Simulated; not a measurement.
## A self-consistent single point of KI (Fm-3m, 2 atoms in the cell) with the unnamed code

Level of theory: HSE06, PAW files made with PBE (plane waves; the unnamed code).

This input was run:

Unnamed-code input:
```yaml
crystal:
  lattice:
    - [0.000000, 3.554479, 3.554479]
    - [3.554479, 0.000000, 3.554479]
    - [3.554479, 3.554479, 0.000000]
  atoms:
    - { symbol: K, position: [0.000000, 0.000000, 0.000000] }
    - { symbol: I, position: [0.500000, 0.500000, 0.500000] }
basis:
  ecutwfc: 420.0
kpoints:
  mp_grid: { grid: [6, 6, 6] }
hamiltonian:
  xc: hse06
  pseudopotentials: { paw: { folder: ./paw }, kind: paw }
scf:
  occupations: { method: fixed }
output:
  forces: true
  eigenvalues: true
  stress: true
```

Output, abridged:

```
WARN output.stress: scf.convergence.dr2_threshold = 1e-7 eV (the SCF's general default) is looser than the 2e-10 eV advised for a printed stress (1e-10 eV for …
WARN output.stress: scf.exx.energy_threshold = 1e-6 eV is looser than the 2e-8 eV advised for a stress under a hybrid functional (1e-8 eV for each atom of the …
WARN dft: RAYON_NUM_THREADS=1 ignored (pool sized by the plan → 1); use --threads N
Pseudopotentials: kind: paw
Pseudopotential: K, paw, valence charge 9
Pseudopotential: I, paw, valence charge 17
davidson cushion auto → on  (no smearing: the cushion is to keep the highest requested band from converging to the state above it …
Crystal: 2 atoms, lattice volume = 89.817 Å³
Basis set: ecut = 420 eV, 1807 PW (Γ), exchange–correlation on 72×72×72 points (8 copies of the dense FFT grid, shifted against one another)
Bands: 17, of which v1, the nominal top of the filled ones, is band 13 counted from 1 (12 counted from 0)
Symmetry: 48 space group operations
Space group: Fm-3m (ITA 225), of the structure as read, at distance tolerance 4.5e-5 Å
k-points: 16 of 216
PAW frozen core: K, regenerated for the run's functional, and the local potential with it
PAW frozen core: I, regenerated for the run's functional, and the local potential with it
Initial density: superposition of atomic densities (chi_scale 0.1, normalization cell, long waves kept (reshape's long-wave potential 0.00 eV rms))
Initial wavefunctions: pseudopotential atomic-orbital guess
Eigensolver: davidson
Functional: x = pbe(κ = 0.804, μ = 0.2195149727645171), c = pbe(β = 0.06672455060314922), warm-up for x = pbe(κ = 0.804, μ = 0.2195149727645171) + 0.25 (exact − pbe) at short range (hse, ω = 0.20786987370883472 Å⁻¹), c = pbe(β = [...]
   [... inner SCF lines left out ...]
SCF 1 stopped early in 4 iterations: F = -9053.801174 eV  dr2 = 1.01e-3
Functional: x = pbe(κ = 0.804, μ = 0.2195149727645171) + 0.25 (exact − pbe) at short range (hse, ω = 0.20786987370883472 Å⁻¹), c = pbe(β = 0.06672455060314922); HSE06 as pw.x's `hse` composes it (authors' and Libxc's form: `xc: wpbeh`)
Exchange kernel: α = 0.2500, screened, ω = 0.2079 Å⁻¹, Wigner–Seitz truncation, v(0) = 1046.9275 eV·Å³, q-mesh 6×6×6, nearest image of the exchange supercell L = 30.16 Å, pair-density grid 18×18×18, without the augmentation charges, whose exchange [...]
SCF 2 stopped early in 5 iterations: F = -9059.532678 eV  dr2 = 2.63e-7
hybrid outer 1: dexx = +2.574e-3 eV, tail = 4.13e-6 eV
Exchange kernel: α = 0.2500, screened, ω = 0.2079 Å⁻¹, Wigner–Seitz truncation, v(0) = 1046.9275 eV·Å³, q-mesh 6×6×6, nearest image of the exchange supercell L = 30.16 Å, pair-density grid 18×18×18, without the augmentation charges, whose exchange [...]
SCF 3 converged in 3 iterations: F = -9059.532690 eV  dr2 = 3.53e-9
hybrid outer 2: dexx = +5.275e-8 eV, tail = 1.07e-8 eV, Δε = 1.30e-3 eV (about 7.51e-5 eV left of the loop's levels)
the search or the solves at the SCF's close seem to have found levels that the self-consistency loop had missed (the run counts 1) …
hybrid SCF converged: 2 outer / 8 inner (+4 warm-up), last move |dexx| = 5.28e-8 eV, tail = 1.07e-8 eV
Stability not checked (fock_operator)
Free energy (F): -9059.532690 eV
Frozen-core exchange: fock
Harris-Foulkes:  -9059.532690 eV  (|F-HF|=9.48e-10)
Internal energy: -9059.532690 eV  (E = F + TS)
E sigma→0 (E₀):  -9059.532690 eV
Fermi energy:    1.444329 eV
--- Per-component energies (eV) ---
  E_band       = -577.803825
  E_kinetic    = 414.157800
  E_local      = -3028.183477  (includes V_loc(G=0)·N_el)
  E_nonlocal   = 126.824913
  E_hartree    = 1299.970249
  E_xc         = -195.727846
  E_vxc        = -220.588068  (∫ρ·V_xc dr)
  E_exx        = -74.314726  (= α·E_x^exact, valence–valence)
  E_paw        = -5545.956144  (= ΣΔE_a)
  E_vpaw       = -321.325323  (= ΣTr[D̂ρ^β])
  E_aug_tail   = -0.002518  (compensation charges beyond the density's cutoff)
  E_ewald      = -2055.802305
  E_core_change = -0.498634  (= ΣΔE_core)
  E_smearing   = -0.000000  (= −TS)
  E_closure    = -0.000002  (closes the sum)
  Σ components = -9059.532690   (vs F -9059.532690, Δ=0.00e0)
--- Forces (eV/Å), atoms counted from 1 ---
  atom   1  K     -0.00000000     0.00000000    -0.00000000
  atom   2  I      0.00000000    -0.00000000    -0.00000000
  max |Σ_I F_I| component: 1.61e-30 eV/Å
--- Stress (GPa, compression-positive) ---
        0.167484      -0.000000       0.000000
        0.000000       0.167484       0.000000
        0.000000       0.000000       0.167484
  P = ⅓ Tr σ = 0.1675 GPa (1.675 kbar)
  The stress holds the Pulay correction. Without it, at fixed plane waves, as pw.x and ABINIT print it: P = 0.1569 GPa
--- Band table (eV; the first three rows and the last of 16) ---
  k-point 0: bands = ["-43.5436", "-43.5436", "-43.5407", "-43.5407", "-43.5407", "-29.3926", "-11.5253", "-11.5253", "-11.5253", "-9.9097", "1.4443", "1.4443", "1.4443", "6.3635", "9.0917", "9.0917", "9.0917"]
  k-point 1: bands = ["-43.5435", "-43.5435", "-43.5407", "-43.5407", "-43.5407", "-29.3921", "-11.5662", "-11.5256", "-11.5256", "-9.8333", "1.0325", "1.3555", "1.3555", "6.9834", "8.9620", "9.3951", "9.3951"]
  k-point 2: bands = ["-43.5435", "-43.5435", "-43.5407", "-43.5407", "-43.5407", "-29.3912", "-11.6395", "-11.5261", "-11.5261", "-9.6868", "0.3754", "1.1888", "1.1888", "7.7578", "9.5370", "10.1019", "10.1019"]
  k-point 15: bands = ["-43.5435", "-43.5435", "-43.5407", "-43.5407", "-43.5407", "-29.3900", "-11.5673", "-11.5626", "-11.5495", "-9.7053", "0.5409", "0.8631", "0.8923", "8.1500", "8.8818", "9.9288", "10.9874"]
```

The run converged, with 12 iterations in all over 3 SCF loops.

The starting cell comes from a database of computed structures (which also holds hypothetical and non-ambient phases and stackings), without a prior relaxation at this level. Its lattice was rescaled by a random factor within 2.5 % of one. Spin-orbit coupling is off. The unnamed code's pressure includes its estimate of the finite-basis (Pulay) stress.

Cost on one core of a shared machine: roughly 30 s.
